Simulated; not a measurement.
ZrCl2 (R3m, No. 160) was calculated with PBE0 (PAW).

The run printed, among other lines:

```
WARN output.stress: scf.convergence.dr2_threshold = 1e-7 eV (the SCF's general default) is looser than the 3e-10 eV advised for a printed stress (1e-10 eV for …
WARN output.stress: scf.exx.energy_threshold = 1e-6 eV is looser than the 3e-8 eV advised for a stress under a hybrid functional (1e-8 eV for each atom of the …
Crystal: 3 atoms, lattice volume = 67.668 Å³
Basis set: ecut = 500 eV, 1729 PW (Γ), FFT grids on a1−a3, a2−a3, a3, exchange–correlation on 50×50×108 points (8 copies of the dense FFT grid, shifted against one another)
Bands: 17, of which v1, the nominal top of the filled ones, is band 13 counted from 1 (12 counted from 0)
Symmetry: 6 space group operations
Space group: R3m (ITA 160), of the structure as read, at distance tolerance 4.1e-5 Å
k-points: 65 of 512 (time reversal used)
Functional: x = pbe(κ = 0.804, μ = 0.2195149727645171), c = pbe(β = 0.06672455060314922), warm-up for x = 0.75 pbe(κ = 0.804, μ = 0.2195149727645171) + 0.25 exact, c = pbe(β = 0.06672455060314922)
SCF iter   1: F=—  HF=-6347.857955 eV  |F-HF|=—  |Δ(HF+E_count)|=         —  Δρ=4.12e-3  dr2=2.02e-2
SCF iter   2: F=—  HF=-6347.862109 eV  |F-HF|=—  |Δ(HF+E_count)|=   4.15e-3  Δρ=3.09e-3  dr2=2.17e-2
  ...
Crystal: 3 atoms, lattice volume = 67.668 Å³
Initial density: handed on by an earlier stage of this run
Functional: x = 0.75 pbe(κ = 0.804, μ = 0.2195149727645171) + 0.25 exact, c = pbe(β = 0.06672455060314922)
Crystal: 3 atoms, lattice volume = 67.668 Å³
SCF 3 converged in 5 iterations: F = -6351.808419 eV  dr2 = 1.46e-9
Crystal: 3 atoms, lattice volume = 67.668 Å³
SCF iter   1: F=—  HF=-6351.808420 eV  |F-HF|=—  |Δ(HF+E_count)|=         —  Δρ=1.52e-6  dr2=2.35e-9
SCF iter   2: F=-6351.808420 eV  HF=-6351.808420 eV  |F-HF|=1.86e-10  |Δ(HF+E_count)|=  6.23e-10  Δρ=6.98e-7  dr2=2.81e-10
SCF 4 converged in 2 iterations: F = -6351.808420 eV  dr2 = 2.81e-10
Free energy (F): -6351.808420 eV
Internal energy: -6351.808420 eV  (E = F + TS)
E sigma→0 (E₀):  -6351.808420 eV
Fermi energy:    9.148856 eV
--- Forces (eV/Å), atoms counted from 1 ---
  atom   1  Zr    -0.00000000    -0.00000000     0.00010893
  atom   2  Cl    -0.00000000     0.00000000    -0.18487818
  atom   3  Cl     0.00000000    -0.00000000     0.18465973
--- Stress (GPa, compression-positive) ---
       -1.240888       0.000000       0.000000
        0.000000      -1.240888      -0.000000
        0.000000      -0.000000      -0.692510
  P = ⅓ Tr σ = -1.0581 GPa (-10.581 kbar)
```

### Question
Write an input file that could have produced this run (the log leaves some choices open).

### Answer
This is not unique; one that fits is 
Input:
```yaml
crystal:
  lattice:
    - [1.7024069287, 0.9828850985, 6.7400886311]
    - [-1.7024069287, 0.9828850985, 6.7400886311]
    - [0.0, -1.9657701971, 6.7400886311]
  atoms:
    - { symbol: Zr, position: [0.0000751477, 0.0000751477, 0.0000751477] }
    - { symbol: Cl, position: [0.4180363879, 0.4180363879, 0.4180363879] }
    - { symbol: Cl, position: [0.2487814644, 0.2487814644, 0.2487814644] }
kpoints:
  mp_grid: { grid: [8, 8, 8] }
hamiltonian:
  xc: pbe0
  pseudopotentials: { kind: paw }
  dispersion: none
scf:
  occupations: { method: gaussian, width: 0.02 }
output:
  forces: true
  stress: true
  eigenvalues: true
basis:
  ecutwfc: 500
  ecutrho_ratio: 4
  xc_grid: 2
magnetization:
  spin_polarized: false
```

The PAW data were made under PBE.

Note: cell and atoms aren't relaxed at this level (largest force component 0.18 eV/Å, pressure -1.1 GPa). Note: the cell has widely spaced layers and the level no dispersion term, so their spacing and the moduli can rest on weak binding.
